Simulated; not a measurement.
## Σ57 (227) [1-10] symmetric tilt, annealed from start 2, in Si (diamond structure)

Prepared with modified Tersoff potential of Kumagai et al. (Si.tersoff.mod) run with LAMMPS: 40 ps at 1250 K, cooling over 40 ps and minimisation with the cell free along the normal, at the potential's lattice parameter; then scaled to the PBE one. Geometry as solved with PBE, support functions at accuracy medium on the grid of 420 eV in the unnamed code.

```xyz
576
Lattice="29.20 0.00 0.00 0.00 15.47 0.00 0.00 0.00 26.20" Properties=species:S:1:pos:R:3 pbc="T T T"
Si    27.92     0.08     1.88
Si     5.28     1.99     1.81
Si     2.93     1.59     1.68
Si     1.64     1.86     3.63
Si    13.16     0.94     0.63
Si    11.78     0.29     2.44
Si     9.47     0.27     2.00
Si     8.12     0.20     3.93
Si     5.96     0.07     3.02
Si     4.56     0.05     5.04
Si     2.17    -0.11     4.80
Si     0.92    -0.25     6.81
Si    19.35     1.42     0.80
Si    18.12     2.06     2.73
Si    15.84     2.15     2.20
Si    14.50     2.15     4.16
Si    12.17     2.16     3.79
Si    10.88     2.12     5.71
Si     8.61     2.11     5.19
Si     7.30     2.07     7.14
Si     5.08     2.01     6.34
Si     3.89     2.02     8.37
Si     1.58     1.64     8.02
Si     0.83     0.78    10.11
Si    25.67    -0.03     1.29
Si    24.44     0.04     3.31
Si    22.14     0.09     2.82
Si    20.83     0.16     4.79
Si    18.57     0.19     4.09
Si    17.25     0.23     6.01
Si    14.97     0.21     5.42
Si    13.68     0.18     7.38
Si    11.37     0.16     6.90
Si    10.09     0.17     8.89
Si     7.78     0.15     8.46
Si     6.58     0.17    10.55
Si     4.39     0.15     9.68
Si     2.79     0.43    11.37
Si    28.91    14.23    10.75
Si     0.23    14.07    13.08
Si    28.52     1.99     3.13
Si    27.24     2.02     5.14
Si    24.94     2.03     4.52
Si    23.65     2.13     6.49
Si    21.32     2.12     6.05
Si    19.98     2.18     8.02
Si    17.78     2.19     7.20
Si    16.47     2.18     9.13
Si    14.19     2.14     8.54
Si    12.90     2.15    10.46
Si    10.56     2.12    10.14
Si     9.42     2.15    12.24
Si     7.08     2.18    11.80
Si     6.11     2.91    13.91
Si     2.55     2.37    12.67
Si    27.77     0.08     6.44
Si    26.44     0.25     8.45
Si    24.15     0.24     7.76
Si    22.77     0.51     9.66
Si    20.44     0.25     9.33
Si    19.12     0.23    11.37
Si    17.00     0.22    10.33
Si    15.61     0.21    12.18
Si    13.34     0.26    11.76
Si    12.30     0.94    13.74
Si    10.03     0.25    13.77
Si    26.73     2.22     9.81
Si    25.26     2.27    11.67
Si    22.99     2.47    11.04
Si    22.10     2.05    13.27
Si    18.77     2.19    12.72
Si    16.49     2.18    13.42
Si    25.36     0.30    12.98
Si     8.80     2.16    26.63
Si    15.41     0.25     0.65
Si    21.55     1.98     1.52
Si    27.97     3.93     1.89
Si     5.30     5.86     1.78
Si     2.97     5.48     1.45
Si     1.68     5.67     3.47
Si    13.15     3.39     0.65
Si    11.69     4.01     2.42
Si     9.34     4.06     1.93
Si     8.03     4.00     3.91
Si     5.79     3.94     3.11
Si     4.52     3.96     5.14
Si     2.17     3.79     4.81
Si     0.93     3.64     6.82
Si    19.34     6.69     0.80
Si    18.06     6.07     2.71
Si    15.76     6.03     2.17
Si    14.49     6.01     4.14
Si    12.19     6.01     3.59
Si    10.88     5.98     5.57
Si     8.57     5.94     5.13
Si     7.30     5.96     7.13
Si     5.07     5.92     6.38
Si     3.87     5.92     8.40
Si     1.57     5.53     8.01
Si     0.83     4.62    10.10
Si    25.71     3.83     1.28
Si    24.37     3.93     3.23
Si    22.01     3.98     2.75
Si    20.81     4.07     4.79
Si    18.62     4.07     3.89
Si    17.27     4.06     5.83
Si    14.97     4.08     5.39
Si    13.66     4.07     7.34
Si    11.37     4.07     6.88
Si    10.11     4.07     8.88
Si     7.81     4.03     8.37
Si     6.64     4.04    10.42
Si     4.41     4.01     9.65
Si     2.80     4.28    11.32
Si    28.83     2.64    10.80
Si     0.22     2.48    13.10
Si    28.54     5.86     3.12
Si    27.26     5.86     5.15
Si    24.95     5.84     4.54
Si    23.66     5.97     6.54
Si    21.31     6.01     6.12
Si    19.86     6.04     8.06
Si    17.72     5.96     7.12
Si    16.35     5.95     9.01
Si    14.07     5.98     8.63
Si    12.84     6.05    10.63
Si    10.54     6.00    10.15
Si     9.45     6.01    12.23
Si     7.11     5.94    11.78
Si     6.13     5.39    13.91
Si     2.59     6.23    12.63
Si    27.78     3.93     6.45
Si    26.44     4.11     8.45
Si    24.13     4.06     7.80
Si    22.72     4.42     9.69
Si    20.41     4.14     9.34
Si    19.11     4.14    11.37
Si    16.99     4.13    10.35
Si    15.62     4.17    12.20
Si    13.36     4.05    11.76
Si    12.32     3.40    13.74
Si    10.06     4.08    13.77
Si    26.83     6.04     9.83
Si    25.25     6.16    11.58
Si    23.35     6.72    10.19
Si    23.40     3.69    14.37
Si    19.02     6.03    12.87
Si    16.64     6.09    13.46
Si    25.30     4.20    13.02
Si     8.87     6.01    26.58
Si    15.42     4.07     0.66
Si    21.53     5.96     1.51
Si    27.99     7.81     1.87
Si     5.33     9.75     1.76
Si     3.02     9.43     1.37
Si     1.70     9.57     3.38
Si    13.14     8.66     0.63
Si    11.70     8.00     2.40
Si     9.35     7.94     1.92
Si     8.04     7.86     3.88
Si     5.80     7.82     3.08
Si     4.52     7.83     5.10
Si     2.19     7.64     4.68
Si     0.95     7.50     6.73
Si    19.35     9.17     0.81
Si    18.12     9.81     2.74
Si    15.84     9.88     2.20
Si    14.52     9.87     4.17
Si    12.19     9.84     3.79
Si    10.87     9.84     5.70
Si     8.58     9.76     5.17
Si     7.27     9.80     7.12
Si     5.05     9.82     6.30
Si     3.88     9.80     8.35
Si     1.59     9.41     7.92
Si     0.83     8.51    10.04
Si    25.72     7.71     1.31
Si    24.46     7.79     3.33
Si    22.16     7.83     2.84
Si    20.83     7.90     4.80
Si    18.57     7.93     4.08
Si    17.25     7.96     6.00
Si    14.98     7.93     5.41
Si    13.65     7.91     7.34
Si    11.34     7.88     6.89
Si    10.07     7.92     8.88
Si     7.76     7.89     8.46
Si     6.57     7.92    10.56
Si     4.40     7.91     9.65
Si     2.79     8.18    11.32
Si    28.91     6.51    10.79
Si     0.28     6.35    13.09
Si    28.54     9.74     3.10
Si    27.26     9.74     5.14
Si    24.90     9.71     4.69
Si    23.60     9.76     6.78
Si    21.30     9.81     6.15
Si    19.89     9.90     8.10
Si    17.74     9.98     7.14
Si    16.36     9.98     9.00
Si    14.10     9.90     8.49
Si    12.90     9.86    10.45
Si    10.56     9.85    10.14
Si     9.42     9.88    12.23
Si     7.08     9.92    11.80
Si     6.11    10.64    13.91
Si     2.55    10.10    12.66
Si    27.79     7.80     6.42
Si    26.50     7.93     8.46
Si    24.17     7.74     8.03
Si    22.14     8.22    11.63
Si    19.40     7.97     9.43
Si    19.82     7.99    11.75
Si    17.06     7.96     9.90
Si    15.94     7.98    12.00
Si    13.57     8.02    11.72
Si    12.40     8.65    13.69
Si    10.10     7.98    13.74
Si    26.75     9.92     9.79
Si    25.33     9.99    11.67
Si    23.01    10.43    11.42
Si    23.20     7.86    13.66
Si    19.02     9.93    12.89
Si    16.67     9.87    13.47
Si    25.43     8.04    13.00
Si     8.83     9.87    26.62
Si    15.40     7.98    26.86
Si    21.56     9.70     1.53
Si    28.00    11.69     1.86
Si     6.47    13.66     1.58
Si     3.33    13.41    25.91
Si     1.59    13.67     3.29
Si    13.16    11.12     0.63
Si    11.80    11.72     2.46
Si     9.49    11.69     2.03
Si     8.10    11.69     3.93
Si     5.93    11.74     2.98
Si     4.56    11.76     4.99
Si     2.23    11.62     4.47
Si     0.99    11.41     6.61
Si    19.35    14.41     0.80
Si    18.07    13.80     2.71
Si    15.77    13.76     2.17
Si    14.51    13.76     4.15
Si    12.22    13.75     3.61
Si    10.89    13.73     5.58
Si     8.59    13.69     5.12
Si     7.31    13.70     7.11
Si     5.08    13.65     6.35
Si     3.87    13.65     8.38
Si     1.57    13.22     7.96
Si     0.84    12.32    10.06
Si    25.72    11.56     1.31
Si    24.37    11.62     3.31
Si    22.03    11.69     2.77
Si    20.83    11.75     4.82
Si    18.64    11.82     3.91
Si    17.28    11.87     5.84
Si    14.97    11.83     5.39
Si    13.65    11.86     7.32
Si    11.36    11.82     6.87
Si    10.11    11.78     8.86
Si     7.81    11.75     8.35
Si     6.64    11.78    10.40
Si     4.41    11.76     9.65
Si     2.80    12.02    11.33
Si    28.84    10.36    10.79
Si     0.23    10.20    13.10
Si    28.45    13.63     3.14
Si    27.22    13.60     5.17
Si    24.91    13.58     4.58
Si    23.63    13.71     6.57
Si    21.32    13.71     6.08
Si    19.96    13.77     8.03
Si    17.76    13.75     7.20
Si    16.45    13.73     9.15
Si    14.15    13.74     8.67
Si    12.84    13.74    10.63
Si    10.54    13.71    10.14
Si     9.46    13.73    12.23
Si     7.11    13.67    11.78
Si     6.11    13.12    13.89
Si     2.56    13.95    12.66
Si    27.80    11.67     6.42
Si    26.47    11.82     8.43
Si    24.13    11.83     7.90
Si    22.70    12.10     9.82
Si    20.42    11.87     9.37
Si    19.13    11.83    11.40
Si    17.00    11.80    10.35
Si    15.66    11.77    12.22
Si    13.39    11.75    11.76
Si    12.33    11.11    13.73
Si    10.07    11.80    13.75
Si    26.84    13.80     9.74
Si    25.46    13.85    11.61
Si    23.22    14.16    11.02
Si    23.16    11.63    13.48
Si    18.90    13.78    12.79
Si    16.56    13.77    13.48
Si    25.45    11.93    13.01
Si     8.83    13.70     0.82
Si    15.42    11.81     0.65
Si    21.53    13.69     1.52
Si     0.14     0.01    26.21
Si     6.46     2.12    25.89
Si     2.34     3.41    26.49
Si     2.29     2.48    24.23
Si    12.00     0.28    24.91
Si     9.71     0.18    25.43
Si     8.39     0.18    23.53
Si     6.20     0.23    24.42
Si     4.97     0.32    22.37
Si     2.70     0.48    22.93
Si     1.30     0.37    20.96
Si    18.37     2.14    24.90
Si    16.03     2.17    25.33
Si    14.86     2.18    23.24
Si    12.52     2.16    23.58
Si    11.24     2.16    21.66
Si     8.96     2.12    22.27
Si     7.67     2.18    20.32
Si     5.45     2.24    21.08
Si     4.12     2.25    19.11
Si     1.82     2.30    19.66
Si     0.56     2.37    17.65
Si    25.21     1.88    26.23
Si    24.58    -0.27    23.19
Si    22.63     0.04    24.49
Si    21.04     0.30    22.80
Si    18.80     0.27    23.51
Si    17.62     0.29    21.46
Si    15.33     0.25    21.97
Si    14.06     0.23    19.98
Si    11.76     0.21    20.47
Si    10.46     0.25    18.51
Si     8.15     0.26    19.00
Si     6.83     0.26    17.02
Si     4.61     0.31    17.83
Si     3.42     0.37    15.79
Si     1.06     0.46    16.31
Si    28.92     0.52    14.34
Si     0.07     2.00    24.81
Si    27.87     2.06    22.92
Si    25.78     1.68    23.93
Si    23.89     2.64    21.14
Si    21.59     2.26    21.53
Si    20.41     2.25    19.50
Si    18.16     2.24    20.22
Si    16.89     2.19    18.22
Si    14.60     2.18    18.79
Si    13.31     2.19    16.86
Si    10.96     2.19    17.27
Si     9.62     2.18    15.31
Si     7.34     2.27    15.85
Si     3.89     2.38    14.59
Si    28.18     0.21    21.53
Si    26.86     0.41    19.51
Si    24.49     0.72    19.77
Si    23.26     0.62    17.65
Si    20.95     0.38    18.16
Si    19.69     0.30    16.11
Si    17.44     0.28    16.93
Si    16.07     0.26    14.99
Si    13.74     0.30    15.51
Si    27.46     2.33    18.24
Si    26.24     2.39    16.21
Si    23.93     2.66    16.52
Si    23.03    15.33    13.13
Si    20.11     2.18    14.66
Si    26.65     0.42    14.95
Si    22.89     1.97    25.81
Si     0.05     3.93    26.12
Si     6.52     6.00    25.89
Si     2.36     7.38    26.41
Si     2.26     6.37    24.18
Si    12.07     4.05    24.88
Si     9.79     4.08    25.32
Si     8.44     4.08    23.45
Si     6.31     4.08    24.48
Si     5.00     4.15    22.44
Si     2.71     4.37    22.92
Si     1.34     4.24    20.95
Si    18.34     6.12    24.88
Si    16.00     6.05    25.33
Si    14.90     6.06    23.25
Si    12.60     6.04    23.74
Si    11.29     6.04    21.77
Si     8.99     6.03    22.25
Si     7.68     6.09    20.32
Si     5.46     6.09    21.12
Si     4.12     6.12    19.14
Si     1.80     6.17    19.64
Si     0.52     6.27    17.64
Si    25.23     5.75    26.24
Si    24.62     3.56    23.25
Si    22.65     3.90    24.50
Si    21.06     4.16    22.81
Si    18.87     4.14    23.65
Si    17.67     4.15    21.55
Si    15.35     4.13    21.99
Si    14.09     4.13    19.99
Si    11.78     4.12    20.48
Si    10.49     4.13    18.52
Si     8.20     4.13    19.12
Si     6.89     4.16    17.19
Si     4.62     4.20    17.85
Si     3.31     4.27    15.88
Si     1.02     4.33    16.39
Si    28.99     4.41    14.36
Si    29.24     5.91    24.75
Si    27.84     5.96    22.87
Si    24.58     7.44    23.26
Si    23.90     6.52    21.19
Si    21.59     6.12    21.53
Si    20.39     6.11    19.50
Si    18.14     6.07    20.22
Si    16.90     6.03    18.20
Si    14.58     6.04    18.67
Si    13.26     6.05    16.70
Si    10.97     6.05    17.26
Si     9.73     6.04    15.27
Si     7.42     6.01    15.81
Si     3.94     6.12    14.54
Si    28.24     4.06    21.57
Si    26.93     4.25    19.55
Si    24.59     4.54    19.99
Si    23.36     4.42    17.99
Si    20.99     4.18    18.25
Si    19.75     4.06    16.18
Si    17.47     4.08    16.94
Si    16.11     4.10    14.98
Si    13.77     4.06    15.51
Si    27.41     6.20    18.25
Si    26.14     6.20    16.23
Si    23.82     6.32    16.74
Si    22.54     5.90    14.80
Si    20.19     6.04    14.98
Si    26.73     4.32    14.91
Si    22.90     5.84    25.82
Si     0.04     7.83    26.08
Si     6.51     9.87    25.87
Si     2.44    11.21    26.14
Si     2.17    10.18    24.02
Si    12.07     8.04    24.86
Si     9.80     7.97    25.32
Si     8.44     7.96    23.46
Si     6.31     7.94    24.47
Si     4.99     8.02    22.43
Si     2.69     8.21    22.82
Si     1.30     8.11    20.89
Si    18.37     9.88    24.89
Si    16.03     9.91    25.32
Si    14.86     9.95    23.24
Si    12.51     9.95    23.58
Si    11.25     9.92    21.65
Si     8.97     9.91    22.25
Si     7.67     9.92    20.30
Si     5.44     9.92    21.06
Si     4.11     9.96    19.09
Si     1.78    10.01    19.55
Si     0.50    10.09    17.58
Si    25.23     9.61    26.23
Si    25.77     5.57    23.92
Si    22.62     7.77    24.51
Si    21.05     8.03    22.79
Si    18.81     8.01    23.50
Si    17.62     8.02    21.46
Si    15.33     8.00    21.98
Si    14.07     7.96    19.98
Si    11.77     7.95    20.47
Si    10.48     7.98    18.51
Si     8.17     8.00    19.00
Si     6.85     8.00    17.02
Si     4.63     8.03    17.82
Si     3.43     8.10    15.79
Si     1.09     8.17    16.31
Si    28.97     8.24    14.36
Si    29.17     9.79    24.70
Si    27.78     9.83    22.84
Si    25.73     9.44    23.90
Si    23.88    10.41    21.14
Si    21.58    10.01    21.54
Si    20.39    10.00    19.52
Si    18.14     9.98    20.23
Si    16.87     9.93    18.24
Si    14.59     9.92    18.80
Si    13.31     9.91    16.86
Si    10.97     9.93    17.27
Si     9.64     9.91    15.30
Si     7.36    10.00    15.84
Si     3.89    10.11    14.58
Si    28.21     7.94    21.53
Si    26.88     8.12    19.54
Si    24.55     8.40    19.98
Si    23.30     8.27    17.98
Si    20.95     8.08    18.28
Si    19.68     8.01    16.25
Si    17.42     7.99    16.98
Si    16.11     7.99    15.00
Si    13.78     8.03    15.52
Si    27.41    10.05    18.23
Si    26.14    10.07    16.22
Si    23.84    10.17    16.76
Si    22.58     9.83    14.83
Si    20.21     9.95    14.99
Si    26.71     8.13    14.97
Si    22.90     9.70    25.82
Si     0.09    11.69    26.07
Si     5.61    13.72    25.61
Si     2.18    14.83     1.18
Si     2.19    13.89    23.95
Si    11.98    11.81    24.93
Si     9.67    11.89    25.41
Si     8.39    11.86    23.47
Si     6.21    11.78    24.38
Si     4.92    11.84    22.34
Si     2.59    12.00    22.64
Si     1.23    11.94    20.75
Si    18.34    13.85    24.88
Si    15.99    13.79    25.32
Si    14.87    13.81    23.25
Si    12.57    13.78    23.77
Si    11.28    13.78    21.78
Si     8.97    13.78    22.26
Si     7.66    13.83    20.31
Si     5.43    13.82    21.10
Si     4.09    13.85    19.12
Si     1.77    13.94    19.61
Si     0.49    14.03    17.61
Si    25.21    13.47    26.23
Si    24.57    11.32    23.24
Si    22.63    11.64    24.52
Si    21.06    11.91    22.81
Si    18.86    11.88    23.64
Si    17.66    11.91    21.54
Si    15.35    11.89    21.98
Si    14.09    11.89    19.99
Si    11.78    11.88    20.47
Si    10.48    11.87    18.52
Si     8.19    11.88    19.11
Si     6.89    11.89    17.17
Si     4.62    11.93    17.84
Si     3.30    11.99    15.88
Si     1.00    12.07    16.38
Si    28.96    12.12    14.36
Si    29.21    13.66    24.74
Si    27.80    13.71    22.87
Si    25.73    13.31    23.89
Si    23.88    14.32    21.06
Si    21.59    13.89    21.51
Si    20.40    13.90    19.47
Si    18.15    13.84    20.20
Si    16.88    13.81    18.20
Si    14.57    13.80    18.67
Si    13.25    13.78    16.69
Si    10.96    13.79    17.25
Si     9.70    13.77    15.27
Si     7.40    13.75    15.80
Si     3.92    13.85    14.55
Si    28.17    11.82    21.51
Si    26.87    12.00    19.50
Si    24.53    12.29    19.91
Si    23.28    12.16    17.91
Si    20.94    11.96    18.27
Si    19.65    11.88    16.26
Si    17.40    11.86    16.98
Si    16.11    11.83    14.99
Si    13.77    11.78    15.50
Si    27.38    13.95    18.22
Si    26.11    13.95    16.19
Si    23.76    14.02    16.55
Si    22.44    13.64    14.59
Si    20.11    13.77    14.90
Si    26.71    12.02    14.98
Si    22.88    13.58    25.82
```
